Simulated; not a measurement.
A structure of HfS2 on PtSe2 (PtSe2 octahedral (1T); HfS2 octahedral (1T); facing S atop Se, which symmetry holds and which is mostly a maximum against sliding; layers strained to one cell) off equilibrium:

```
CELL_PARAMETERS angstrom
      3.70673     0.00000     0.00000
     -1.85337     3.21013     0.00000
      0.00000     0.00000    26.62000
ATOMIC_POSITIONS crystal
  Se 0.66667 0.33333 0.33809
  Pt 0.00000 0.00000 0.38730
  Se 0.33333 0.66667 0.43651
  S  0.33333 0.66667 0.55297
  Hf 0.00000 0.00000 0.60744
  S  0.66667 0.33333 0.66191
```

Computed with PBE (plane waves to 420 eV, PAW). No spin–orbit coupling. Its k-point mesh 9×9×1, Fermi–Dirac width 0.01 eV. A dipole correction is on.

### Question
What forces act on the atoms (eV/Å, in the order given)?

### Answer
| atom | Fx | Fy | Fz |
|---|---|---|---|
| Se1 | 0.000 | 0.000 | -0.264 |
| Pt2 | 0.000 | 0.000 | -0.057 |
| Se3 | 0.000 | 0.000 | -0.164 |
| S4 | 0.000 | 0.000 | 0.714 |
| Hf5 | 0.000 | 0.000 | 0.076 |
| S6 | 0.000 | 0.000 | -0.304 |
